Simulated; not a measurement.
Troubleshooting the program: a failed run on AgTe₄Au (P2/c, 12 atoms in the cell). The aim is a self-consistent single point with DFT, PBEsol, plane waves, default PAW files made with PBE.

Cell that was meant: a = 8.8636 Å, b = 4.4780 Å, c = 10.1778 Å, α = 90.00°, β = 124.44°, γ = 90.00°.

Part of the input:

Input:
```yaml
# Au2Ag3Te8
crystal:
  lattice:
    - [8.863607, 0.000000, 0.000000]
[...]
    - { symbol: Te, position: [0.808900, 0.404500, 0.545500] }
    - { symbol: Te, position: [0.808900, 0.595500, 0.045500] }
    - { symbol: Te, position: [0.191100, 0.595500, 0.454500] }
    - { symbol: Ag, position: [0.456459, 0.493338, 0.192278] }
basis:
  ecutwfc: 420.0
kpoints:
```

Output, abridged:

```
SCF iter   1: F=—  HF=-101192.583387 eV  |F-HF|=—  |Δ(HF+E_count)|=         —  Δρ=8.14e-1  dr2=8.31e3  ethr=1.77e-3  ⟨swp⟩=20.8  Hψ=8500  notcnv=0  defer=4
all-band conjugate gradients solve this SCF's bands
preconditioner: auto → LDOS
SCF iter   2: F=—  HF=-102542.307927 eV  |F-HF|=—  |Δ(HF+E_count)|=    1.35e3  S|Δr|=    0.00e0  Δρ=1.06e0  dr2=1.54e4  ethr=1.77e-3  ⟨swp⟩=28.0  Hψ=17390  notcnv=0  defer=116
   [... lines left out ...]
SCF iter  18: F=—  HF=-100132.900225 eV  |F-HF|=—  |Δ(HF+E_count)|=   2.23e-7  S|Δr|=    0.00e0  Δρ=6.89e-6  dr2=4.54e-7  ethr=7.74e-10  ⟨swp⟩=2.0  Hψ=1268  notcnv=0  defer=81
SCF iter  19: F=—  HF=-100132.900225 eV  |F-HF|=—  |Δ(HF+E_count)|=   4.98e-8  S|Δr|=    0.00e0  Δρ=3.92e-6  dr2=1.68e-7  ethr=2.04e-10  ⟨swp⟩=2.0  Hψ=1296  notcnv=0  defer=81
SCF iter  20: F=-100132.900225 eV  HF=-100132.900225 eV  |F-HF|=2.77e-8  |Δ(HF+E_count)|=   1.93e-8  S|Δr|=    0.00e0  Δρ=1.96e-6  dr2=3.27e-8  ethr=4.48e-11  ⟨swp⟩=19.8  Hψ=5952  notcnv=0
Error: refused after 20 iterations: one_centre_occupation = 3.25e0 (threshold 2.00e0); read on the Ag atom at site 12 (counted from 0), in its partial waves of l = 3. The loop had accepted its state. The figure is how many electrons the atom's PAW partial-wave expansion lays in one spin orbital inside its sphere. Of a state that the partial waves describe, at an atom whose sphere does not reach far into another's, it is at most what a level can hold: about one, and more with the corrected tetrahedra; the threshold leaves room over one. Most likely the run has filled a ghost state, a level that the dataset's projectors bind and the atom lacks (a dataset that is sound under one [...]
```

Q: Diagnose the run.

A: The fault is one atom entered twice. Two nuclei at or near one point give a huge ion-ion repulsion and overlapping cores, and the electron count is too high as well. To fix it, remove the duplicate atom. The run ended without a result after 20 iterations.

An input that runs soundly differs in these lines (not the only fix; some lines may just follow from the change or write a value another way):
```diff
-# Au2Ag3Te8
+# AgTe4Au
-    - { symbol: Ag, position: [0.456459, 0.493338, 0.192278] }
```

With that input, the run converged in 8 iterations: free energy E − TS (on the zero of these files) -96271.5475 eV; pressure -0.55 GPa; largest force (vector length) 0.319 eV/Å (DFT, PBEsol, plane waves, default PAW files made with PBE).

On the sound input: the starting cell comes from a database of published, mostly measured structures (it also holds non-ambient and calculated ones), without a prior relaxation at this level. Spin-orbit coupling is off. The program's pressure includes its estimate of the finite-basis (Pulay) stress. A gap is left out here, as mesh or smearing make it unsure.
